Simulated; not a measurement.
Structures of equal composition on the (100) surface of rock-salt TiC: Mo on all Ti sites of the second plane; Mo on all Ti sites of the top plane. The slabs share one bottom face, and each structure is named by its start. These are constructed structures in small cells; real faces may alloy, dewet or reconstruct in larger ones, and not all known structures of the face are among them. Slabs of about 13 Å with all that they carry, Fermi-Dirac smearing of 0.1 eV. Bottom of the slabs: a bare face, its two planes held. Relaxed from the named starts with such symmetry as they have, on meshes of like density; energies extrapolated to zero smearing; no spin-orbit coupling, no U. Spin-polarised runs, if any, are marked in brackets, and their order is one that fits the cell; the others ran without spin.

Host crystal: rock-salt TiC, a metal or without a clear band gap (PBE).

All values below come from PBE (plane waves to 420 eV, PAW).

**Question.** Rank these by energy per 1x1 cell (lowest first), as PBE gives it.

**Answer.** Mo on all Ti sites of the top plane (0.000 eV), Mo on all Ti sites of the second plane (0.338 eV)
